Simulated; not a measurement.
(Si)6/(Ge)6 zinc blende (001) superlattice on Ge -2.0%

A (001) superlattice of 6 double layers of Si and 6 of Ge (both in the diamond structure, which is zinc blende with a single element), in-plane lattice that of Ge strained by nominally -2 % (-1.91 % against the bulk Ge used for the strains below); the cell holds Si12Ge12.

Values marked by level come from PBE (plane waves to 420 eV, PAW); r2SCAN (plane waves to 500 eV, PAW). Geometries and values that name no level are of the first. Scalar-relativistic, without spin–orbit coupling; PBE gaps are too small against experiment. Its k-point mesh 8×8×1, Fermi–Dirac width 0.01 eV.

| Property | Result |
|---|---|
| period | 33.46 Å |
| in-plane lattice vector | 3.996 Å |
| strain of bulk Si held on this lattice, in plane and along the normal | +3.31 %, then -2.49 % |
| strain of bulk Ge held on this lattice, in plane and along the normal | -1.91 %, then +1.26 % |
| PBE gap of the superlattice over the mesh and listed points off it | under 0.05 eV |
| r2SCAN gap of the superlattice over the mesh and listed points off it | 0.11 eV |

```xyz
24
Lattice="3.9961 0.0000 0.0000 0.0000 3.9961 0.0000 0.0000 0.0000 33.4564" Properties=species:S:1:pos:R:3 pbc="T T T"
Si     0.0000     0.0000     0.0072
Si     1.9980     0.0000     1.3344
Si     1.9980     1.9980     2.6676
Si     0.0000     1.9980     4.0000
Si     0.0000     0.0000     5.3317
Si     1.9980     0.0000     6.6636
Si     1.9980     1.9980     7.9949
Si     0.0000     1.9980     9.3268
Si     0.0000     0.0000    10.6585
Si     1.9980     0.0000    11.9909
Si     1.9980     1.9980    13.3241
Si     0.0000     1.9980    14.6512
Ge     0.0000     0.0000    16.0405
Ge     1.9980     0.0000    17.5005
Ge     1.9980     1.9980    18.9555
Ge     0.0000     1.9980    20.4126
Ge     0.0000     0.0000    21.8703
Ge     1.9980     0.0000    23.3285
Ge     1.9980     1.9980    24.7864
Ge     0.0000     1.9980    26.2446
Ge     0.0000     0.0000    27.7022
Ge     1.9980     0.0000    29.1594
Ge     1.9980     1.9980    30.6144
Ge     0.0000     1.9980    32.0744
```
